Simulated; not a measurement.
Unnamed-code run on NaSn2Pd3 (P6mm, 6 atoms in the cell): self-consistent single point

Method of the run: PBEsol, PAW files made with PBE (plane waves; the unnamed code).

Input as run:

Unnamed-code input:
```yaml
# NaSn2Pd3
crystal:
  lattice:
    - [5.888264, 0.000000, 0.000000]
    - [-2.944132, 5.099386, 0.000000]
    - [0.000000, 0.000000, 4.348968]
  atoms:
    - { symbol: Na, position_ang: [0.000000, 0.000000, 0.837742] }
    - { symbol: Sn, position_ang: [2.944135, 1.699794, 2.157740] }
    - { symbol: Sn, position_ang: [-0.000003, 3.399592, 2.157740] }
    - { symbol: Pd, position_ang: [-1.472066, 2.549693, 4.327310] }
    - { symbol: Pd, position_ang: [2.944132, 0.000000, 4.327310] }
    - { symbol: Pd, position_ang: [1.472066, 2.549693, 4.327310] }
basis:
  ecutwfc: 420.0
kpoints:
  mp_grid: { grid: [5, 5, 5] }
hamiltonian:
  xc: pbesol
  pseudopotentials: { paw: { folder: ./paw }, kind: paw }
scf:
  occupations: { method: gaussian, width: 0.05 }
output:
  forces: true
  eigenvalues: true
  stress: true
```

The program printed (abridged):

```
WARN the atoms were moved onto the symmetric positions of the space group found under crystal.symmetry.tolerance 1.0e-5 (fractional …
WARN dft: RAYON_NUM_THREADS=1 ignored (pool sized by the plan → 1); use --threads N
Pseudopotentials: kind: paw
Pseudopotential: Na, paw, valence charge 9
Pseudopotential: Sn, paw, valence charge 14
Pseudopotential: Pd, paw, valence charge 18
Crystal: 6 atoms, lattice volume = 130.584 Å³
Basis set: ecut = 420 eV, 2547 PW (Γ), exchange–correlation on 80×80×60 points (8 copies of the dense FFT grid, shifted against one another)
Bands: 55, of which v1, the nominal top of the filled ones, is band 46 counted from 1 (45 counted from 0)
Symmetry: 12 space group operations
Space group: P6mm (ITA 183), of the structure as read, at distance tolerance 5.1e-5 Å
k-points: 15 of 125 (time reversal used)
PAW frozen core: Na, regenerated for the run's functional, and the local potential with it
PAW frozen core: Sn, regenerated for the run's functional, and the local potential with it
PAW frozen core: Pd, regenerated for the run's functional, and the local potential with it
Initial density: superposition of atomic densities (chi_scale 0.1, normalization cell, long waves kept (reshape's long-wave potential 0.00 eV rms))
Initial wavefunctions: pseudopotential atomic-orbital guess
Eigensolver: davidson
Functional: x = pbesol(κ = 0.804, μ = 0.12345679012345678), c = pbesol(β = 0.046)
SCF iter   1: F=—  HF=-34110.906887 eV  |F-HF|=—  |Δ(HF+E_count)|=         —  Δρ=1.98e-1  dr2=7.84e1  ethr=3.10e-3  ⟨swp⟩=6.9  Hψ=3201  notcnv=0  defer=1
all-band conjugate gradients solve this SCF's bands
preconditioner: auto → LDOS
SCF iter   2: F=—  HF=-34105.874967 eV  |F-HF|=—  |Δ(HF+E_count)|=    5.03e0  Δρ=1.81e-1  dr2=3.10e1  ethr=3.10e-3  ⟨swp⟩=4.0  Hψ=2161  notcnv=0  defer=61
preconditioner: auto → Resta (q_TF=auto, 2.569 Å⁻¹)
SCF iter   3: F=—  HF=-34098.649897 eV  |F-HF|=—  |Δ(HF+E_count)|=    7.23e0  Δρ=3.76e-2  dr2=1.14e0  ethr=3.10e-3  ⟨swp⟩=3.0  Hψ=1823  notcnv=0  defer=50
SCF iter   4: F=—  HF=-34098.404842 eV  |F-HF|=—  |Δ(HF+E_count)|=   2.45e-1  Δρ=6.75e-3  dr2=1.11e-1  ethr=1.25e-3  ⟨swp⟩=2.1  Hψ=1314  notcnv=0  defer=50
SCF iter   5: F=—  HF=-34098.377061 eV  |F-HF|=—  |Δ(HF+E_count)|=   2.78e-2  Δρ=1.42e-3  dr2=5.02e-3  ethr=1.22e-4  ⟨swp⟩=2.3  Hψ=1074  notcnv=0  defer=50
SCF iter   6: F=—  HF=-34098.375579 eV  |F-HF|=—  |Δ(HF+E_count)|=   1.48e-3  Δρ=5.09e-4  dr2=2.70e-4  ethr=5.52e-6  ⟨swp⟩=2.0  Hψ=1325  notcnv=0  defer=50
SCF iter   7: F=—  HF=-34098.375565 eV  |F-HF|=—  |Δ(HF+E_count)|=   1.40e-5  Δρ=1.36e-4  dr2=2.72e-5  ethr=2.96e-7  ⟨swp⟩=2.0  Hψ=1338  notcnv=0  defer=50
SCF iter   8: F=—  HF=-34098.375589 eV  |F-HF|=—  |Δ(HF+E_count)|=   2.37e-5  Δρ=2.73e-5  dr2=7.70e-7  ethr=2.99e-8  ⟨swp⟩=2.1  Hψ=1304  notcnv=0  defer=50
SCF iter   9: F=-34098.375589 eV  HF=-34098.375589 eV  |F-HF|=1.71e-8  |Δ(HF+E_count)|=   2.13e-7  Δρ=6.90e-6  dr2=4.10e-8  ethr=1.10e-10  ⟨swp⟩=12.5  Hψ=4175  notcnv=0
SCF 1 converged in 9 iterations: F = -34098.375589 eV  dr2 = 4.10e-8
SCF converged after 9 iterations
Free energy (F): -34098.375589 eV
Harris-Foulkes:  -34098.375589 eV  (|F-HF|=1.71e-8)
Internal energy: -34098.373274 eV  (E = F + TS)
E sigma→0 (E₀):  -34098.374432 eV
Entropy (-TS):   -0.002315 eV (-0.386 meV/atom)
Fermi energy:    11.364058 eV
--- Per-component energies (eV) ---
  E_band       = -1169.450905
  E_kinetic    = 1797.360669
  E_local      = -12051.928256  (includes V_loc(G=0)·N_el)
  E_nonlocal   = 1691.323304
  E_hartree    = 5078.063278
  E_xc         = -697.600551
  E_vxc        = -730.643731  (∫ρ·V_xc dr)
  E_paw        = -20115.240160  (= ΣΔE_a)
  E_vpaw       = -2031.677449  (= ΣTr[D̂ρ^β])
  E_aug_tail   = 0.001238  (compensation charges beyond the density's cutoff)
  E_ewald      = -9801.884744
  E_core_change = 1.531948  (= ΣΔE_core)
  E_smearing   = -0.002315  (= −TS)
  E_closure    = 0.000000  (closes the sum)
  Σ components = -34098.375589   (vs F -34098.375589, Δ=0.00e0)
--- Forces (eV/Å), atoms counted from 1 ---
  atom   1  Na     0.00000000    -0.00000000    -0.03173545
  atom   2  Sn    -0.00000000    -0.00000000     0.00124592
  atom   3  Sn    -0.00000000     0.00000000     0.00124592
  atom   4  Pd     0.00000000     0.00000000     0.00974046
  atom   5  Pd     0.00000000     0.00000000     0.00974046
  atom   6  Pd     0.00000000     0.00000000     0.00974046
  max |Σ_I F_I| component: 2.22e-5 eV/Å
--- Stress (GPa, compression-positive) ---
       -5.808772      -0.000000       0.000000
       -0.000000      -5.808772      -0.000000
        0.000000      -0.000000      -7.980301
  P = ⅓ Tr σ = -6.5326 GPa (-65.326 kbar)
  The stress holds the Pulay correction. Without it, at fixed plane waves, as pw.x and ABINIT print it: P = -6.5501 GPa
--- Band table (eV; the first three rows and the last of 15) ---
  k-point 0: bands = ["-72.8442", "-72.8333", "-72.8333", "-40.2148", "-38.7494", "-38.7167", "-38.7021", "-38.7021", "-38.6320", "-38.6320", "-38.4435", "-38.4435", "-38.4010", "-12.3211", "-12.2959", "-12.2959", "-10.0065", "-10.0065", "-9.9549", [...]
  k-point 1: bands = ["-72.8442", "-72.8333", "-72.8333", "-40.2148", "-38.7492", "-38.7172", "-38.7022", "-38.7022", "-38.6321", "-38.6321", "-38.4435", "-38.4435", "-38.4010", "-12.3224", "-12.2958", "-12.2958", "-10.0050", "-10.0050", "-9.9557", [...]
  k-point 2: bands = ["-72.8442", "-72.8333", "-72.8333", "-40.2148", "-38.7488", "-38.7180", "-38.7023", "-38.7023", "-38.6322", "-38.6322", "-38.4435", "-38.4435", "-38.4010", "-12.3243", "-12.2956", "-12.2956", "-10.0020", "-10.0020", "-9.9603", [...]
  k-point 14: bands = ["-72.8399", "-72.8376", "-72.8333", "-40.2149", "-38.7118", "-38.7085", "-38.7023", "-38.7013", "-38.6753", "-38.6258", "-38.4500", "-38.4301", "-38.4191", "-12.3241", "-12.2963", "-12.2961", "-10.0329", "-10.0027", "-9.9786", [...]
```

The run converged in 9 iterations.

The starting cell comes from a database of computed structures (which also holds hypothetical and non-ambient phases and stackings), without a prior relaxation at this level. Its lattice was rescaled by a random factor within 2.5 % of one. Spin polarisation is off. With a pressure of about -7 GPa the cell is away from its equilibrium volume at this level. The unnamed code's pressure includes its estimate of the finite-basis (Pulay) stress.
